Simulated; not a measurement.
Checking a run of the unnamed code on a (001) slab of Mg (cut from a parent of space group no. 194; 4 atoms in the cell). The aim is a self-consistent single point with DFT, PBE, plane waves, PAW files.

Cell that was meant: a = 3.2534 Å, b = 3.2534 Å, c = 19.7392 Å, α = 90.00°, β = 90.00°, γ = 120.00°.

Part of the input:

Unnamed-code input:
```yaml
    - [-1.62669600, 2.81751900, 0.00000000]
    - [0.00000000, 0.00000000, 19.73920000]
  atoms:
    - { symbol: Mg, position: [0.00000000, 0.00000000, 13.73919400] }
    - { symbol: Mg, position: [0.00000000, 0.00000000, 8.57970200] }
    - { symbol: Mg, position: [-0.00000200, 1.87834700, 6.00000600] }
    - { symbol: Mg, position: [1.62669800, 0.93917200, 11.15939900] }
basis:
  ecutwfc: 420.0
kpoints:
```

The program printed (abridged):

```
WARN dft: RAYON_NUM_THREADS=1 ignored (pool sized by the plan → 1); use --threads N
Pseudopotentials: kind: paw
   [... lines left out ...]
Symmetry: 1 space group operations
Space group: P1 (ITA 1), of the structure as read, at distance tolerance 5.7e-5 Å
k-points: 41 of 81 (time reversal used)
Initial density: superposition of atomic densities (neutral atoms: chi_scale 0, normalization atom)
Initial wavefunctions: pseudopotential atomic-orbital guess
Eigensolver: davidson
Functional: x = pbe(κ = 0.804, μ = 0.2195149727645171), c = pbe(β = 0.06672455060314922)
iter 1 solved again at ethr=1.40e-3 eV; its pass at ethr=3.10e-3 eV (dr2=5.61e-1 eV) is discarded
SCF iter   1: F=—  HF=-7693.703855 eV  |F-HF|=—  |Δ(HF+E_count)|=         —  Δρ=1.04e-2  dr2=5.61e-1  ethr=1.40e-3  ⟨swp⟩=1.0  Hψ=5984  notcnv=0
all-band conjugate gradients solve this SCF's bands
preconditioner: auto → LDOS
SCF iter   2: F=—  HF=-7693.632665 eV  |F-HF|=—  |Δ(HF+E_count)|=   7.12e-2  Δρ=3.35e-3  dr2=3.29e-2  ethr=1.40e-3  ⟨swp⟩=2.8  Hψ=1303  notcnv=0
   [... lines left out ...]
SCF iter   5: F=—  HF=-7693.641354 eV  |F-HF|=—  |Δ(HF+E_count)|=   2.86e-5  Δρ=3.89e-5  dr2=2.58e-6  ethr=1.09e-7  ⟨swp⟩=2.0  Hψ=1725  notcnv=0
SCF iter   6: F=—  HF=-7693.641354 eV  |F-HF|=—  |Δ(HF+E_count)|=   5.33e-7  Δρ=8.83e-6  dr2=1.04e-7  ethr=6.44e-9  ⟨swp⟩=2.0  Hψ=1859  notcnv=0
SCF iter   7: F=-7693.641354 eV  HF=-7693.641354 eV  |F-HF|=8.66e-10  |Δ(HF+E_count)|=   5.28e-8  Δρ=1.04e-6  dr2=4.81e-9  ethr=2.50e-10  ⟨swp⟩=6.5  Hψ=4253  notcnv=0
SCF 1 converged in 7 iterations: F = -7693.641354 eV  dr2 = 4.81e-9
Free energy (F): -7693.641354 eV
Internal energy: -7693.586186 eV  (E = F + TS)
E sigma→0 (E₀):  -7693.613770 eV
Entropy (-TS):   -0.055168 eV (-13.792 meV/atom)
Fermi energy:    1.332346 eV
--- Forces (eV/Å), atoms counted from 1 ---
  atom   1  Mg    -0.00047027     0.00067071     0.06465868
  atom   2  Mg     0.00005131    -0.00005599     0.00181234
  atom   3  Mg     0.06049070    -0.01411041     0.16823888
  atom   4  Mg    -0.06007142     0.01349548    -0.23471952
--- Stress (GPa, compression-positive) ---
       -2.909929      -0.001139      -0.165574
       -0.001139      -2.871327       0.034957
       -0.165574       0.034957      -0.975244
  P = ⅓ Tr σ = -2.2522 GPa (-22.522 kbar)
  The stress holds the Pulay correction. Without it, at fixed plane waves, as pw.x and ABINIT print it: P = -2.2555 GPa
```

**Question.** Is this run sound? If not, what is wrong?

**Answer.** The run is not sound. The fault is fractional and Cartesian coordinates mixed up. The same three numbers mean different points as fractional and as Cartesian coordinates. To fix it, make label and numbers agree, by changing either. The run converged in 7 iterations without an error; against the sound input the free energy goes up by 221 meV/atom and the largest force goes from 0.083 to 0.243 eV/Å.

The sound input it was made from differs as follows (other fixes are possible):
```diff
-    - { symbol: Mg, position: [0.00000000, 0.00000000, 13.73919400] }
-    - { symbol: Mg, position: [0.00000000, 0.00000000, 8.57970200] }
-    - { symbol: Mg, position: [-0.00000200, 1.87834700, 6.00000600] }
-    - { symbol: Mg, position: [1.62669800, 0.93917200, 11.15939900] }
+    - { symbol: Mg, position_ang: [0.00000000, 0.00000000, 13.73919381] }
+    - { symbol: Mg, position_ang: [0.00000000, 0.00000000, 8.57970250] }
+    - { symbol: Mg, position_ang: [-0.00000163, 1.87834694, 6.00000619] }
+    - { symbol: Mg, position_ang: [1.62669763, 0.93917206, 11.15939881] }
```

With that input, the run converged in 7 iterations: free energy E − TS (on the zero of these files) -7694.5260 eV; Fermi level (on the code's own zero) 1.09 eV; pressure averaged over the cell with its vacuum -0.92 GPa; largest force (vector length) 0.083 eV/Å (DFT, PBE, plane waves, PAW files).

On the sound input: the starting cell comes from a database of computed structures (which also holds hypothetical and non-ambient phases and stackings), without a prior relaxation at this level. The slab is cut from that crystal, and its faces are unrelaxed. Its four layers stack as BACA, not as the ABAB of ordinary hcp magnesium. Its lattice was rescaled in the plane by a random factor within 2.5 % of one. The two faces of this cut differ, and no dipole correction was used.
